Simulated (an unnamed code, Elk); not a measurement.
An unnamed-code input for a self-consistent single point of CdAu (Pm-3m, 2 atoms in the cell) (DFT, PBEsol, plane waves, PAW files made with PBE):

Unnamed-code input:
```yaml
# CdAu
crystal:
  lattice:
    - [3.33810500, 0.00000000, 0.00000000]
    - [0.00000000, 3.33810500, 0.00000000]
    - [0.00000000, 0.00000000, 3.33810500]
  atoms:
    - { symbol: Cd, position: [0.00000000, 0.00000000, 0.00000000] }
    - { symbol: Au, position: [0.50000000, 0.50000000, 0.50000000] }
kpoints:
  mp_grid: { grid: [7, 7, 7] }
hamiltonian:
  xc: pbesol
  pseudopotentials: { paw: { folder: ./paw }, kind: paw }
scf:
  occupations: { method: gaussian, width: 0.272 }
output:
  forces: true
  eigenvalues: true
  stress: true
```

Q: Give the Elk input for the same structure, mesh, smearing and functional.

A: This is the input that was run; spellings and numerical settings could be chosen otherwise.

```
tasks
  0

xctype
  22

rgkmax
  8.0

gmaxvr
  14.0

nxlo
  2

lorbcnd
  .true.

rmtscf
  0.95

lmaxi
  2

stype
  0

swidth
  0.00999582

maxscl
  100

avec
    6.3081042252    0.0000000000    0.0000000000
    0.0000000000    6.3081042252    0.0000000000
    0.0000000000    0.0000000000    6.3081042252

atoms
  2
  'Cd.in'
  1
  0.0000000000  0.0000000000  0.0000000000    0.0 0.0 0.0
  'Au.in'
  1
  0.5000000000  0.5000000000  0.5000000000    0.0 0.0 0.0

ngridk
  7 7 7
```

Basis settings and potentials, where a program has them, do not carry over. This input uses DFT, PBEsol, all-electron FP-LAPW, Elk's shipped species files, APW+lo basis with extra local orbitals.

The starting cell comes from a database of computed structures (which also holds hypothetical and non-ambient phases and stackings), without a prior relaxation at this level. Its lattice was rescaled by a random factor within 2.5 % of one.
